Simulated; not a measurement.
A computed series for ZnCu2SnS4: response to strain

Base system: ZnCu₂SnS₄ (space group I-4, No. 82).

```
ZnCu2SnS4
1.0
   -2.73416     2.73416     5.46742
    2.73416    -2.73416     5.46742
    2.73416     2.73416    -5.46742
Cu Zn Sn S
2 1 1 4
Direct
  0.00000   0.00000   0.00000
  0.75000   0.25000   0.50000
  0.25000   0.75000   0.50000
  0.50000   0.50000   0.00000
  0.63688   0.62894   0.52462
  0.10432   0.11226   0.47538
  0.37106   0.89568   0.00794
  0.88774   0.36312   0.99206
```

Cartesian axes are those of the cell as printed.

Strains are applied to the cell and any free atomic positions relax; under biaxial strain the out-of-plane vector relaxes too.

Levels (PAW): PBE (420 eV, no spin-orbit coupling); r2SCAN (500 eV, without spin-orbit coupling).

The base cell above is that of PBE; each level relaxes its own structures.

Notes on the quantities. energy relative to the base: free energy F.

| case | energy relative to the base, PBE | energy relative to the base, r2SCAN |
|---|---|---|
| biaxial strain −1.12 %, plane normal [001], relaxed out of plane | +1.3 meV/atom | +1.4 meV/atom |
| biaxial strain +0.88 %, plane normal [001], relaxed out of plane | +0.8 meV/atom | +0.8 meV/atom |
| biaxial strain +1.23 %, plane normal [001], relaxed out of plane | +1.5 meV/atom | +1.6 meV/atom |
| biaxial strain +4.26 %, plane normal [001], relaxed out of plane | +17 meV/atom | ? |
| uniaxial strain ε_zz = +5.63 % | +18 meV/atom | ? |

Complete the table.


- biaxial strain +4.26 %, plane normal [001], relaxed out of plane, energy relative to the base, r2SCAN: +18 meV/atom
- uniaxial strain ε_zz = +5.63 %, energy relative to the base, r2SCAN: +19 meV/atom

The two levels differ by at most about 1.6 meV/atom. They put the cases in the same order.

A case with no gap was solved on a k-mesh chosen for an insulator, which is coarse for it. Whether these cells are dynamically stable was not tested. All final runs are without spin polarisation.
